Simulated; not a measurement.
The Bader charge of Al in a series of structures.

Cell A: AlMo2C (P6₃/mmc), 8 atoms in the cell, a perfect crystal on lattice vectors that match the other cells'; this is a structure built by hand that this text hasn't matched to a measured one; spin state with PBE: run without spin, k-point mesh 17×17×4 on the run's own vectors.

Cell B: a slab of AlMo2C (P6₃/mmc) cut along (0001), 16 atoms, hexagonal cell of 3.02 Å (7.9 Å²), symmetry P3m1, 24.8 Å thick under 16 Å of vacuum, in-plane vectors held at the crystal's; planes from bottom to top: (Al | Mo | C | Mo) × 4, its two faces unlike (dipole correction applied); all atoms within 0.5 Å of the crystal's sites, so no reconstruction; the host is a structure built by hand that this text hasn't matched to a measured one; spin state with PBE: run without spin, k-point mesh 17×17×1.
```yaml
crystal:
  lattice:
    - [3.02486, 0.00000, 0.00000]
    - [-1.51243, 2.61961, 0.00000]
    - [0.00000, 0.00000, 40.83202]
  atoms:
    - { symbol: Al, position: [0.66667, 0.33333, 0.19624] }
    - { symbol: Al, position: [0.33333, 0.66667, 0.36133] }
    - { symbol: Mo, position: [0.66667, 0.33333, 0.41461] }
    - { symbol: Mo, position: [0.33333, 0.66667, 0.80247] }
    - { symbol: Mo, position: [0.33333, 0.66667, 0.24930] }
    - { symbol: Mo, position: [0.66667, 0.33333, 0.30810] }
    - { symbol: C, position: [0.00000, 0.00000, 0.77481] }
    - { symbol: C, position: [0.00000, 0.00000, 0.27877] }
    - { symbol: Al, position: [0.66667, 0.33333, 0.52664] }
    - { symbol: Al, position: [0.33333, 0.66667, 0.69190] }
    - { symbol: Mo, position: [0.66667, 0.33333, 0.74500] }
    - { symbol: Mo, position: [0.33333, 0.66667, 0.47335] }
    - { symbol: Mo, position: [0.33333, 0.66667, 0.57989] }
    - { symbol: Mo, position: [0.66667, 0.33333, 0.63863] }
    - { symbol: C, position: [0.00000, 0.00000, 0.44398] }
    - { symbol: C, position: [0.00000, 0.00000, 0.60926] }
```

Plane-wave PAW calculations with the program, its default PAW set, cutoff 420 eV, 500 eV for r2SCAN. The structures are at rest with PBE, within the held lattices; other levels are single points on them. Neutral cells; Fermi-Dirac smearing of at most 0.10 eV in the solids, energies taken to zero width. The lattices are those relaxed with PBE, so at other levels the solids can be strained, which adds to the spread. Cells are local rest points, mostly with their start's symmetry. No correction for cell size. A dispersion term ran beside these levels; it doesn't touch the electrons. Electrons of density maxima off the nuclei are shared among the atoms. Mean over the atoms, with the range where they differ; positive means electrons lost.

**Question.** Give the Bader charge of Al (e) at the level PBE, cell by cell.

**Answer.** 
| cell | PBE |
|---|---|
| A | 0.58 |
| B | 0.51 (0.30 to 0.58) |

With PBE the value of A exceeds that of B by 0.07 e.

**Question.** Does the picture change with the functional?

**Answer.** 
```json
[
 {"system": "A", "r2SCAN": "0.64"},
 {"system": "B", "r2SCAN": "0.57 (0.35 to 0.64)"}
]
```

With r2SCAN the value of A exceeds that of B by 0.07 e.
